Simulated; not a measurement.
A thin film of AlAs (zinc blende, F-43m) is deposited stress-free at 850 K on a thick substrate of AlN (wurtzite, P6_3mc) and cooled to 300 K. Take the in-plane direction as the cubic or basal-plane axis of each crystal, and these free lattice constants from quasi-harmonic approximation on LDA.

```
crystal  a at 300 K (Å)  a at 850 K (Å)
-------  --------------  --------------
AlAs            5.64004         5.65599
AlN             3.09844         3.10722
```

 Spin-orbit coupling is not included.

Problem. What in-plane thermal strain does the film carry at 300 K, and do these data settle whether it is tensile or compressive?

Solution. With logarithmic strains ln(a_hot/a_300): left free, the film would shrink by 0.282 % and the substrate by 0.283 %. The film is held to the substrate, so its thermal strain is the difference of the two, which is practically zero. The difference is too small for such a calculation to resolve, so these data don't settle whether the strain is tensile or compressive. Plastic relief and phase changes are ignored.
